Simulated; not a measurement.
Starting geometry of a relaxation of a model of amorphous hafnium silicate (Si12Hf8O40), as a machine-learned potential (CHGNet) left it. It is a model cell: composition and starting density were chosen by hand, and all elements were melted together.

```xyz
60
Lattice="9.3991 0.0000 0.0000 0.0000 9.3991 0.0000 0.0000 0.0000 9.3991" Properties=species:S:1:pos:R:3 pbc="T T T"
Si     7.1541     6.3564     5.9807
Si     8.0047     3.2896     6.5477
Si     0.9127     0.1594     7.8751
Si     6.2695     8.4191     0.7101
Si     8.8886     5.3823     8.2053
Si     8.0499     6.1113     1.5904
Si     0.1892     7.0287     3.9872
Si     2.8317     5.4518     3.5340
Si     2.1173     6.6681     7.8991
Si     7.4131     0.8463     2.9245
Si     3.5315     1.4213     7.0140
Si     6.3533     3.6626     2.3364
Hf     4.4658     7.8711     5.5255
Hf     5.1617     4.0811     5.8033
Hf     3.8754     4.1183     9.2677
Hf     3.8020     8.6461     2.3608
Hf     6.8487     0.3403     7.0280
Hf     3.4467     2.6006     3.6229
Hf     0.1911     0.8671     4.8534
Hf     1.3538     0.9923     1.6966
O      8.9505     0.1904     6.9210
O      7.2436     4.5352     5.7733
O      9.0497     5.5992     0.4084
O      3.4728     2.3238     8.3643
O      8.8362     7.1613     2.5365
O      7.6836     6.2942     7.5592
O      3.3550     4.5296     4.7889
O      6.6389     2.3477     6.7213
O      5.4163     3.9404     1.0529
O      3.4198     1.3652     1.9833
O      9.1837     2.6473     5.6947
O      3.7191     6.8483     3.4644
O      7.1318     2.2456     2.1539
O      6.9295     9.3188     8.9346
O      1.9929     0.7935     6.7503
O      4.6631     8.3162     0.6050
O      1.2747     5.8271     3.7932
O      6.8419     6.9116     0.8556
O      0.8773     5.7010     7.4077
O      4.8669     4.5220     7.6542
O      0.7925     1.0929     9.1957
O      1.9423     8.5898     1.8515
O      7.4477     4.8680     2.4738
O      5.4562     3.3964     3.6966
O      2.9881     4.2743     2.3473
O      9.0253     0.6586     2.6810
O      4.1895     9.3511     4.2146
O      3.0980     7.0793     6.6589
O      1.5794     1.8804     3.7343
O      2.8644     5.8290     9.0773
O      6.4750     8.0011     6.1575
O      6.4467     9.1222     2.2302
O      4.6548     0.1992     6.9651
O      8.4040     6.6409     5.0099
O      5.5758     6.0770     5.3381
O      3.8848     2.3372     5.6913
O      8.5142     3.7985     8.0045
O      1.3898     8.0820     8.3498
O      7.4671     0.7336     4.5679
O      0.8574     8.4007     4.5451
```

All values below come from PBE, scalar-relativistic without spin-orbit coupling (plane waves to 420 eV, PAW). Sampling: the zone centre alone; Fermi-Dirac width 0.02 eV; no spin polarisation. The cell may change its volume and shape.

Bonds are counted up to Si-Si 2.60 Å, Si-Hf 2.89 Å, Si-O 2.02 Å, Hf-Hf 3.34 Å, Hf-O 2.74 Å, O-O 1.58 Å. Two cations that share two anions don't count as bonded, nor two that share one unless they lie closer than Si-Si 2.38 Å, Si-Hf 2.81 Å, Hf-Hf 3.25 Å.

Q: What does the relaxation do?

A: The energy falls by 6 meV/atom in 13 steps, and the largest force component goes from 0.54 to 0.015 eV/Å. Self-consistency was reached. The volume changes by +3.5 %, to 859.8 Å³ (the energy change holds a step of up to some meV/atom where a fresh plane-wave basis is taken at the new cell). Stress components of up to 0.0 GPa stay. Mean coordination at one set of cut-offs (metal atoms count anions alone where O, N, F or Cl are present): Si 4.08 to 4.08, Hf 6.00 to 5.75, O 2.42 to 2.38.

Q: Which 6 atoms move most, and how (Å, apart from the cell's own change and a common shift)?

A: 
```csv
atom,dx,dy,dz
O45,-0.25,0.08,0.21
O37,-0.04,0.03,0.30
Hf15,0.10,-0.06,-0.23
Si8,-0.11,0.04,0.19
O50,0.03,-0.12,-0.15
O40,0.18,-0.02,-0.07
```
